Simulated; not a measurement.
The reference is MgSe in the rock salt structure (space group Fm-3m, No. 225; a = 5.4498 Å).

Now apply this change: cell and atoms relaxed at a pressure of 18 GPa.

Levels (PAW): PBEsol (420 eV, no spin-orbit coupling); HSE06+SOC (420 eV, spin-orbit coupling included).

The geometry is relaxed with PBEsol.

* **PBEsol valence-band top at Γ**: 0.00, 0.00, 0.00 eV
* **PBEsol lowest conduction level above the VBM at special points**: X 2.06 eV; U 3.13 eV; K 3.13 eV; Γ 3.94 eV

With HSE06+SOC at the same geometry, the valence-band top at Γ (three highest Kramers pairs, from the VBM) goes from 0.00, 0.00, 0.00 eV to 0.00, 0.00, -0.49 eV; the lowest conduction level above the VBM at special points becomes X 2.87 eV; U 3.96 eV; K 3.96 eV; Γ 5.04 eV (PBEsol: X 2.06 eV; U 3.13 eV; K 3.13 eV; Γ 3.94 eV). The threefold valence maximum splits by Δso ≈ 0.49 eV.

Single points use the geometry relaxed with PBEsol. The hybrid gap comes from the SCF mesh plus the semilocal run's edge points and a few special points and is an upper bound. Differences between runs with and without spin-orbit coupling are approximate. The levels and masses belong to the bands next to the band gap. Load acts through the strain it causes; cell and atoms are relaxed under it. No phonon test of stability was made. No other phases were tried under pressure.
